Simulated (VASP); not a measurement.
# BAs: energy against strain

BAs (zinc blende, F-43m, 13.707 Å³/atom and stress up to 0.01 GPa in the relaxed cell, cube axes along x, y and z) under a strain ε along a cube axis (axis z), the other axes held. r2SCAN in VASP (plane waves, PAW), 600 eV, 12×12×12 Γ-centred mesh, Gaussian smearing 0.05 eV; ions are relaxed, or left where forces stay under 0.02 eV/Å, within the symmetry of each cell.

Here s stands for strain and y for E less E0.

| strain (%) | E less E0 (meV/atom) |
|---|---|
| -3.00 | ? |
| -1.50 | 2.89 |
| -1.00 | 1.29 |
| -0.50 | 0.33 |
| 0.00 | 0.00 |
| 0.50 | 0.29 |
| 1.00 | 1.19 |
| 1.50 | 2.70 |

Fit y of the 7 rows that show it with a parabola. Least squares gives y = -0.001 - 0.0579·s + 1.2424·s². Residuals (row less fit): 0.009, -0.009, -0.009, 0.001, 0.009, 0.006, -0.008; standard error 0.010 (degrees of freedom: 4). Twice the quadratic coefficient over the volume, 2 × 1.2424 meV × 10⁴ × 0.1602 / 13.707 Å³, is the elastic constant C11 = 290 ± 1 GPa (± standard error of the fit, which holds the terms cut off).

Q: Estimate the missing y (s = -3.00); what did the run itself give?

A: y = -0.001 - 0.0579 × (-3.0) + 1.2424 × (-3.0)² = 11.354 meV/atom. The calculation gives 11.58 meV/atom, 0.226 meV/atom above the prediction (2.0 % of the range of y in the table). The row lies outside the fitted rows, so this is an extrapolation. From the scatter of the fitted rows alone, a prediction at this place has a standard error of 0.039 meV/atom, so the miss is 5.8 times that.

A polynomial of degree 3 through the 12 other runs of the series gives 11.58 there, so most of the miss is curvature that the fit leaves out. Rows are the converged runs of the series near zero and its far end; series whose fitted rows scatter by over a few per cent of the range, as at a crossing or softening among them, aren't shown in this form, nor equations of state whose B0' disagrees with the runs' pressures. Most that stay on the fit to the last digits aren't either.
